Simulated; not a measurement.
Output of a run (abridged):

```
WARN basis.ecutwfc = 420 eV, the default
Pseudopotentials: kind: paw
Pseudopotential: Al, paw, valence charge 3
Pseudopotential: Cr, paw, valence charge 14
Pseudopotential: C, paw, valence charge 4
Crystal: 8 atoms, lattice volume = 148.810 Å³
Basis set: ecut = 420 eV, 2927 PW (Γ), exchange–correlation on 40×40×288 points (8 copies of the dense FFT grid, shifted against one another)
Bands: 43, of which v1, the nominal top of the filled ones, is band 35 counted from 1 (34 counted from 0)
Symmetry: 1 space group operations
Space group: P1 (ITA 1), of the structure as read, at distance tolerance 5.3e-5 Å
k-points: 41 of 81 (time reversal used)
Initial density: superposition of atomic densities (neutral atoms: chi_scale 0, normalization atom), corrected by the library's trained network
Initial wavefunctions: pseudopotential atomic-orbital guess
Eigensolver: davidson
Functional: x = pbe(κ = 0.804, μ = 0.2195149727645171), c = pbe(β = 0.06672455060314922)
SCF iter   1: F=—  HF=-15085.784507 eV  |F-HF|=—  |Δ(HF+E_count)|=         —  Δρ=1.27e-1  dr2=3.41e2  ethr=1.77e-3  p=0.025 e·Å  D=2.98e-2 V/Å  ΔV_dip=-0.64 eV  dr2_dipole=3.93e2  V_vac-E_F(+/−)=5.05/5.66 eV  ⟨swp⟩=8.0  Hψ=8161  notcnv=0
all-band conjugate gradients solve this SCF's bands
efield: sawtooth ramp at fractional position 0.9487 (placed from the atoms, in the widest stretch of the axis that holds none …
preconditioner: auto → LDOS
SCF iter   2: F=—  HF=-15086.158055 eV  |F-HF|=—  |Δ(HF+E_count)|=   3.74e-1  S|Δr|=    0.00e0  Δρ=1.54e-1  dr2=2.44e2  ethr=1.77e-3  p=-0.125 e·Å  D=-1.52e-1 V/Å  ΔV_dip=3.27 eV  dr2_dipole=2.13e2  V_vac-E_F(+/−)=7.43/4.14 eV  ⟨swp⟩=3.4  Hψ=3945  [...]
SCF iter   3: F=—  HF=-15084.832549 eV  |F-HF|=—  |Δ(HF+E_count)|=    1.33e0  S|Δr|=    0.00e0  Δρ=9.03e-2  dr2=1.14e2  ethr=1.77e-3  p=-0.115 e·Å  D=-1.40e-1 V/Å  ΔV_dip=3.02 eV  dr2_dipole=1.25e2  V_vac-E_F(+/−)=7.27/4.23 eV  ⟨swp⟩=2.3  Hψ=2730  [...]
SCF iter   4: F=—  HF=-15083.714335 eV  |F-HF|=—  |Δ(HF+E_count)|=    1.12e0  S|Δr|=    0.00e0  Δρ=2.95e-2  dr2=1.22e1  ethr=1.77e-3  p=-0.050 e·Å  D=-6.07e-2 V/Å  ΔV_dip=1.31 eV  dr2_dipole=1.27e1  V_vac-E_F(+/−)=6.14/4.81 eV  ⟨swp⟩=3.1  Hψ=3339  [...]
SCF iter   5: F=—  HF=-15083.617946 eV  |F-HF|=—  |Δ(HF+E_count)|=   9.64e-2  S|Δr|=    0.00e0  Δρ=1.20e-2  dr2=1.88e0  ethr=1.77e-3  p=-0.044 e·Å  D=-5.34e-2 V/Å  ΔV_dip=1.15 eV  dr2_dipole=1.78e0  V_vac-E_F(+/−)=6.11/4.94 eV  ⟨swp⟩=1.7  Hψ=1987  [...]
SCF iter   6: F=—  HF=-15083.630144 eV  |F-HF|=—  |Δ(HF+E_count)|=   1.22e-2  S|Δr|=    0.00e0  Δρ=1.11e-2  dr2=3.29e0  ethr=1.77e-3  p=-0.029 e·Å  D=-3.58e-2 V/Å  ΔV_dip=0.77 eV  dr2_dipole=3.91e0  V_vac-E_F(+/−)=6.16/5.37 eV  ⟨swp⟩=2.5  Hψ=2420  [...]
SCF iter   7: F=—  HF=-15083.598550 eV  |F-HF|=—  |Δ(HF+E_count)|=   3.16e-2  S|Δr|=    0.00e0  Δρ=3.69e-3  dr2=2.77e-1  ethr=1.77e-3  p=-0.035 e·Å  D=-4.28e-2 V/Å  ΔV_dip=0.92 eV  dr2_dipole=2.88e-1  V_vac-E_F(+/−)=6.17/5.23 eV  ⟨swp⟩=2.0  Hψ=2306  [...]
   [... 2 lines left out ...]
SCF iter  10: F=—  HF=-15083.589637 eV  |F-HF|=—  |Δ(HF+E_count)|=   1.85e-5  S|Δr|=    0.00e0  Δρ=1.56e-4  dr2=5.07e-5  ethr=7.25e-6  p=-0.036 e·Å  D=-4.42e-2 V/Å  ΔV_dip=0.95 eV  dr2_dipole=3.93e-5  V_vac-E_F(+/−)=6.13/5.16 eV  ⟨swp⟩=1.6  Hψ=1964  [...]
SCF iter  11: F=—  HF=-15083.589525 eV  |F-HF|=—  |Δ(HF+E_count)|=   1.13e-4  S|Δr|=    0.00e0  Δρ=1.34e-4  dr2=2.49e-4  ethr=7.24e-8  p=-0.036 e·Å  D=-4.41e-2 V/Å  ΔV_dip=0.95 eV  dr2_dipole=3.14e-4  V_vac-E_F(+/−)=6.13/5.16 eV  ⟨swp⟩=2.3  Hψ=2813  [...]
SCF iter  12: F=—  HF=-15083.589520 eV  |F-HF|=—  |Δ(HF+E_count)|=   4.29e-6  S|Δr|=    0.00e0  Δρ=4.88e-5  dr2=6.16e-6  ethr=7.24e-8  p=-0.036 e·Å  D=-4.39e-2 V/Å  ΔV_dip=0.95 eV  dr2_dipole=4.77e-6  V_vac-E_F(+/−)=6.13/5.17 eV  ⟨swp⟩=2.1  Hψ=2235  [...]
SCF iter  13: F=—  HF=-15083.589520 eV  |F-HF|=—  |Δ(HF+E_count)|=   3.64e-7  S|Δr|=    0.00e0  Δρ=1.72e-5  dr2=1.23e-6  ethr=8.79e-9  p=-0.036 e·Å  D=-4.39e-2 V/Å  ΔV_dip=0.95 eV  dr2_dipole=6.52e-8  V_vac-E_F(+/−)=6.13/5.17 eV  ⟨swp⟩=2.7  Hψ=2565  [...]
SCF iter  14: F=—  HF=-15083.589520 eV  |F-HF|=—  |Δ(HF+E_count)|=   3.44e-8  S|Δr|=    0.00e0  Δρ=5.72e-6  dr2=4.82e-7  ethr=1.76e-9  p=-0.036 e·Å  D=-4.39e-2 V/Å  ΔV_dip=0.94 eV  dr2_dipole=3.04e-7  V_vac-E_F(+/−)=6.13/5.17 eV  ⟨swp⟩=2.0  Hψ=2181  [...]
SCF iter  15: F=-15083.589520 eV  HF=-15083.589520 eV  |F-HF|=2.30e-9  |Δ(HF+E_count)|=   1.34e-9  S|Δr|=    0.00e0  Δρ=2.08e-6  dr2=8.74e-9  ethr=1.43e-10  p=-0.036 e·Å  D=-4.38e-2 V/Å  ΔV_dip=0.94 eV  dr2_dipole=1.19e-10  V_vac-E_F(+/−)=6.13/5.17 [...]
WARN: efield: at this solve's end the planar-averaged density reaches 1.47e-3 e/Å³ inside the ramp window [0.9023, 0.0952] (bound 1e-5 e/Å³), and -1.06e-5 e/Å³ …
SCF 1 converged in 15 iterations: F = -15083.589520 eV  dr2 = 8.74e-9
SCF converged after 15 iterations
Stability not checked (fill_not_monotonic)
Free energy (F): -15083.589520 eV
Harris-Foulkes:  -15083.589520 eV  (|F-HF|=2.30e-9)
Internal energy: -15083.582876 eV  (E = F + TS)
E sigma→0 (E₀):  -15083.587305 eV
Entropy (-TS):   -0.006644 eV (-0.831 meV/atom)
Fermi energy:    6.542434 eV
Dipole field:    D = -0.043856 V/Å  (p = -0.036066 e·Å, saw-weighted, corrected)
Work function:   Φ+ = withheld (plateau slope 1.8e-2 eV/Å)   Φ− = withheld (plateau slope 1.2e-1 eV/Å)
Levels:          The Fermi level and band energies are counted from a zero that moves with the ramp; work functions are not
Vacuum region:   at the solve's end the planar-averaged density reaches 1.47e-3 e/Å³ inside the ramp window [0.9023, 0.0952] (bound 1e-5 e/Å³), and -1.06e-5 …
--- Per-component energies (eV) ---
  E_band       = -1288.184962
  E_kinetic    = 1586.166984
  E_local      = -41285.529069  (includes V_loc(G=0)·N_el)
  E_nonlocal   = 390.809895
  E_hartree    = 19941.477503
  E_xc         = -731.283279
  E_vxc        = -885.553609  (∫ρ·V_xc dr)
  E_paw        = -5911.806581  (= ΣΔE_a)
  E_vpaw       = -976.442105  (= ΣTr[D̂ρ^β])
  E_aug_tail   = 0.001486  (compensation charges beyond the density's cutoff)
  E_efield     = 0.000791  (sawtooth field / dipole correction)
  E_vefield    = -0.590061  (∫n·V_field dr)
  E_ewald      = 10926.579394
  E_smearing   = -0.006644  (= −TS)
  E_closure    = -0.000000  (closes the sum)
  Σ components = -15083.589520   (vs F -15083.589520, Δ=0.00e0)
--- Forces (eV/Å), atoms counted from 1 ---
  atom   1  Al     0.21726927    -0.32797862    -2.59293001
  atom   2  Al    -0.35561395     0.07869413    -1.51282721
  atom   3  Cr    -0.29947503     0.29333013     3.12566208
  atom   4  Cr    -0.00100913     0.11733454    -0.03810522
  atom   5  Cr     0.36554117     0.11649784     4.16312052
  atom   6  Cr    -0.11106985     0.10635098     0.83896787
  atom   7  C      0.32467124    -0.27879529    -0.96295579
  atom   8  C     -0.14031386    -0.10543370    -3.02074897
  max |Σ_I F_I| component: 1.83e-4 eV/Å
--- Band table (eV; the first three rows and the last of 41) ---
  k-point 0: bands = ["-65.3465", "-65.2166", "-65.1399", "-64.9920", "-36.7705", "-36.6086", "-36.5809", "-36.5106", "-36.5034", "-36.4861", "-36.4824", "-36.4547", "-36.4040", "-36.3888", "-36.0931", "-36.0900", "-6.7907", "-4.8847", "-2.8051", [...]
  k-point 1: bands = ["-65.3418", "-65.2124", "-65.1355", "-64.9881", "-36.7635", "-36.6325", "-36.6004", "-36.5167", "-36.5068", "-36.4992", "-36.4909", "-36.4596", "-36.4287", "-36.3939", "-36.1210", "-36.0972", "-6.5767", "-4.6526", "-2.5195", [...]
  k-point 2: bands = ["-65.3299", "-65.2019", "-65.1246", "-64.9782", "-36.7559", "-36.7065", "-36.6269", "-36.5876", "-36.5226", "-36.5095", "-36.4975", "-36.4960", "-36.4500", "-36.3966", "-36.1921", "-36.1144", "-6.0012", "-4.0237", "-1.6957", [...]
  k-point 40: bands = ["-65.3095", "-65.1838", "-65.1054", "-64.9612", "-36.8484", "-36.7591", "-36.6860", "-36.6524", "-36.6420", "-36.5568", "-36.4948", "-36.4807", "-36.4796", "-36.3892", "-36.2979", "-36.1583", "-4.8620", "-2.8061", "-0.0529", [...]
```

The structure:

```xyz
8
Lattice="2.8251 0.0000 0.0000 -1.4125 2.4466 0.0000 0.0000 0.0000 21.5295" Properties=species:S:1:pos:R:3 pbc="T T T"
Al     1.3686     0.9218     7.1767
Al     0.0670     1.5888    13.4905
Cr    -0.0071     1.6447     9.0258
Cr     1.3883     0.8239    11.2927
Cr     1.3403     0.7425    15.4347
Cr     0.0650     1.5835     4.8757
C     -0.0374     0.0309    10.2355
C      0.0529     0.0038    16.5997
```

Task: Reconstruct the input of this run.

Result: Other spellings and defaults could give the same log, and not every line can be read from it. The input that was run (DFT, PBE, plane waves, default PAW files):

Input:
```yaml
crystal:
  lattice:
    - [2.825100, 0.000000, 0.000000]
    - [-1.412550, 2.446608, 0.000000]
    - [0.000000, 0.000000, 21.529500]
  atoms:
    - { symbol: Al, position_ang: [1.368599, 0.921752, 7.176708] }
    - { symbol: Al, position_ang: [0.066994, 1.588837, 13.490471] }
    - { symbol: Cr, position_ang: [-0.007051, 1.644659, 9.025834] }
    - { symbol: Cr, position_ang: [1.388271, 0.823905, 11.292675] }
    - { symbol: Cr, position_ang: [1.340281, 0.742516, 15.434735] }
    - { symbol: Cr, position_ang: [0.065037, 1.583538, 4.875700] }
    - { symbol: C, position_ang: [-0.037430, 0.030852, 10.235490] }
    - { symbol: C, position_ang: [0.052947, 0.003765, 16.599675] }
kpoints:
  mp_grid:
    grid: [9, 9, 1]
hamiltonian:
  xc: pbe
  pseudopotentials:
    kind: paw
efield:
  axis: 3
  dipole_correction: true
scf:
  occupations:
    method: cold
    width: 0.136 eV
output:
  forces: true
  eigenvalues: true
```

The starting cell comes from a database of computed structures (which also holds hypothetical and non-ambient phases and stackings), without a prior relaxation at this level. The slab is cut from that crystal, and its faces are unrelaxed. Its atoms were displaced at random. Spin polarisation is off. Forces in this geometry exceed 1 eV/Å.

The program is a first-principles code.
